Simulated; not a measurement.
**Zn_Be (wurtzite BeO host)**

These are PBE, PAW (plane waves to 420 eV) values and carry that method's errors. A 3×2×2 supercell of 96 sites was used; the energies come from a 2×2×2 shifted sampling of its zone. Site at the start: the Be site. Charged cells carry a point-charge image correction with potential alignment at far atoms. Dielectric constants: PBE linear response of the host. These values are not converged in cell size to better than tenths of an eV.  Spin–orbit coupling is left out. Each state is the lowest found from its start.

```
charge         moment (μB)  largest move off a lattice site (Å)  image correction with alignment (eV)
------  ------------------  -----------------------------------  ------------------------------------
+1*                    1.0                                 0.24                                     –
0       not spin-polarised                                 0.24                                  0.00
−1                     1.0                                 0.43                                  0.08
```

* At this level the carrier isn't localised at the defect: at charge +1 holes occupy the valence band. Such a state is shallow or no state of the defect, and this cell gives it no level.

Transition levels above the valence-band maximum: ε(0/−1) = 7.25 eV. On the lower envelope of the bound states, inside the gap: (0/−1) at 7.25 eV. The host's gap at this level of theory is 7.45 eV, so the transition level lies close below the conduction band, and the cell-size error could move it out of the gap.

Flagged in the runs: a host whose relaxation on this sampling wasn't shown to rest, a strain field that reaches the edge of the cell.
